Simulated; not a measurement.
# Several settings converged on Cd (P-3m1, 2 atoms in the cell)

```yaml
crystal:
  lattice:
    - [1.48553, -2.57301, 0.00000]
    - [1.48553, 2.57301, 0.00000]
    - [0.00000, 0.00000, 5.60314]
  atoms:
    - { symbol: Cd, position: [0.33333, 0.66667, 0.25892] }
    - { symbol: Cd, position: [0.66667, 0.33333, 0.75000] }
```

Base method: PBE (plane waves, PAW).

Base settings: basis.ecutwfc = 420 eV; kpoints.mp_grid.grid = 13 13 6; hamiltonian.xc = pbe; hamiltonian.pseudopotentials = {kind: paw} (the program's default PAW files); scf.occupations.method = gaussian; scf.occupations.width = 0.1 eV.

The count of work is k-points × plane waves × bands × iterations; it is no time. 

**The width of Fermi-Dirac smearing**

In this ladder: kpoints.mp_grid.grid = 21 21 10; scf.occupations.method = fermi_dirac.

Narrow widths need finer meshes than wide ones, so the last steps can hold mesh noise.

Only quantities that move along the ladder and can be compared are tabulated; pressure and forces are left out, as mesh noise rules them at narrow widths.

```tsv
scf.occupations.width	free energy less the last step's (meV/atom)	energy extrapolated to zero width less the last step's (meV/atom)
1 eV	-535.92	27.01
0.5 eV	-122.62	8.85
0.3 eV	-40.15	3.25
0.2 eV	-16.18	1.24
0.1 eV	-3.00	0.07
0.05 eV	0.00	0.00
```

Widest scf.occupations.width that holds the energy extrapolated to zero width within 2 meV/atom of the last step, with all finer ones: 0.2 eV; the step before is off by 3.3 meV/atom.

Widest scf.occupations.width that holds the free energy within 5 meV/atom: not settled: the last two steps still differ by 3.0 meV/atom, over half the tolerance, so the ladder does not show it.

The extrapolation to zero width removes most of the smearing's effect on the energy.

**The width of Methfessel-Paxton smearing**

In this ladder: kpoints.mp_grid.grid = 21 21 10; scf.occupations.method = methfessel_paxton.

Narrow widths need finer meshes than wide ones, so the last steps can hold mesh noise.

Only quantities that move along the ladder and can be compared are tabulated; pressure and forces are left out, as mesh noise rules them at narrow widths.

| scf.occupations.width | free energy less the last step's (meV/atom) |
|---|---|
| 1 eV | 5.79 |
| 0.5 eV | 1.15 |
| 0.3 eV | 0.11 |
| 0.2 eV | -0.12 |
| 0.1 eV | -0.04 |
| 0.05 eV | 0.00 |

Widest scf.occupations.width that holds the free energy within 0.5 meV/atom of the last step, with all finer ones: 0.3 eV; the step before is off by 1.1 meV/atom.

**The mesh under tetrahedron occupations**

In this ladder: scf.occupations.method = tetrahedron; scf.occupations.width = default.

Only quantities that move along the ladder and can be compared are tabulated.

| kpoints.mp_grid.grid | free energy less the last step's (meV/atom) | pressure (GPa) | largest difference of a force vector from the last step's (eV/Å) | count of work / last |
|---|---|---|---|---|
| 5 5 3 | 27.63 | 4.57 | 0.043 | 0.011 |
| 7 7 3 | -17.54 | 4.01 | 0.014 | 0.015 |
| 8 8 4 | 6.24 | 3.65 | 0.009 | 0.025 |
| 10 10 5 | -5.97 | 3.47 | 0.009 | 0.041 |
| 12 12 6 | -0.18 | 3.49 | 0.001 | 0.085 |
| 15 15 7 | -0.88 | 3.45 | 0.002 | 0.14 |
| 19 19 9 | -0.10 | 3.44 | 0.000 | 0.27 |
| 24 24 11 | -0.16 | 3.42 | 0.000 | 0.51 |
| 30 30 14 | 0.00 | 3.42 | 0.000 | 1.0 |

Coarsest kpoints.mp_grid.grid that holds the forces within 0.005 eV/Å of the last step, with all finer ones: 12 12 6, at 0.085 of the last step's count of work; the step before is off by 0.009 eV/Å.

Coarsest kpoints.mp_grid.grid that holds the free energy within 1 meV/atom of the last step, with all finer ones: 12 12 6, at 0.085 of the last step's count of work; the step before is off by 6.0 meV/atom.

Coarsest kpoints.mp_grid.grid that holds the pressure within 0.5 GPa of the last step, with all finer ones: 8 8 4, at 0.025 of the last step's count of work; the step before is off by 0.59 GPa.

On the base run: the starting cell has typed, rounded lattice constants, without a prior relaxation at this level. Its lattice was rescaled by up to half a per cent. One atom was moved a little off its site on purpose. In the base run, with a pressure of about 3 GPa the cell is away from its equilibrium volume at this level. The program's pressure includes its estimate of the finite-basis (Pulay) stress.

Left out of this page: 4 runs of the series outside the window shown, repeating another row's setting, or not comparable.

Keys are those of the program.
